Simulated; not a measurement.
CsPbBr3: response to strain

Consider CsPbBr3 in the cubic perovskite structure (space group Pm-3m, No. 221; a = 5.872 Å). Axes: x, y, z lie along the cube axes.

Strains are applied to the cell and any free atomic positions relax; under biaxial strain the out-of-plane vector relaxes too.

Levels (PAW): PBEsol (420 eV, no spin-orbit coupling); r2SCAN (500 eV, no spin-orbit coupling); HSE06 (420 eV, no SOC).

Band gaps by level, all at the geometries relaxed with PBEsol:

```csv
case,PBEsol,r2SCAN,HSE06
base,1.43 eV,1.89 eV,2.11 eV
"biaxial strain −2.29 %, plane normal [001], relaxed out of plane",1.10 eV,___,1.75 eV
uniaxial strain ε_xx = −1.33 %,1.34 eV,___,___
tensor shear ε_yz = −1.25 %,1.39 eV,1.85 eV,___
```

Question: Some entries are withheld; estimate them.

Answer: 
- biaxial strain −2.29 %, plane normal [001], relaxed out of plane, r2SCAN: 1.54 eV
- uniaxial strain ε_xx = −1.33 %, r2SCAN: 1.80 eV
- uniaxial strain ε_xx = −1.33 %, HSE06: 2.01 eV
- tensor shear ε_yz = −1.25 %, HSE06: 2.07 eV

Single points use the geometry relaxed with PBEsol. HSE06 was sampled on its mesh, a few special points and the semilocal edge points, so its gap is an upper bound. With Pb present, leaving out spin-orbit coupling can change the band edges. No phonon test of stability was made. Many cubic perovskites are stable only at high temperature; tilts and polar distortions were not tested. This is not the structure that CsPbBr3 has at room temperature and ambient pressure.
